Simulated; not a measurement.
The reference is Cs2AgBiBr6 (space group Fm-3m, No. 225).

```yaml
crystal:
  lattice:
    - [0.00000, 5.73845, 5.73845]
    - [5.73845, 0.00000, 5.73845]
    - [5.73845, 5.73845, 0.00000]
  atoms:
    - { symbol: Cs, position: [0.25000, 0.25000, 0.25000] }
    - { symbol: Cs, position: [0.75000, 0.75000, 0.75000] }
    - { symbol: Ag, position: [0.50000, 0.50000, 0.50000] }
    - { symbol: Bi, position: [0.00000, 0.00000, 0.00000] }
    - { symbol: Br, position: [0.74865, 0.25135, 0.25135] }
    - { symbol: Br, position: [0.25135, 0.74865, 0.74865] }
    - { symbol: Br, position: [0.25135, 0.74865, 0.25135] }
    - { symbol: Br, position: [0.74865, 0.25135, 0.74865] }
    - { symbol: Br, position: [0.25135, 0.25135, 0.74865] }
    - { symbol: Br, position: [0.74865, 0.74865, 0.25135] }
```

Cartesian axes are those of the cell as printed.

Level of theory: PBE, no spin-orbit coupling, earlier PAW set.

Strains are applied to the cell and any free atomic positions relax; under biaxial strain the out-of-plane vector relaxes too; under stress the whole cell relaxes.

One change was made to it. Results:

The smallest direct gap decreases by 0.08 eV, from 2.31 eV to 2.23 eV; the shortest interatomic distance decreases by 0.107 Å, from 2.854 Å to 2.747 Å.

Q: Which change produced these results?
A) biaxial strain −2.05 %, plane normal [111], relaxed out of plane
B) uniaxial stress, 1 GPa tension along z
C) tensor shear ε_yz = −0.22 %
D) isotropic strain +4.08 %

A: B, uniaxial stress, 1 GPa tension along z. For comparison, the shortest interatomic distance in the other runs: biaxial strain −2.05 %, plane normal [111], relaxed out of plane gives 2.832 Å; tensor shear ε_yz = −0.22 % gives 2.854 Å; isotropic strain +4.08 % gives 2.941 Å.

With Bi present, leaving out spin-orbit coupling can change the band edges. Stability under load was not tested beyond the relaxation.
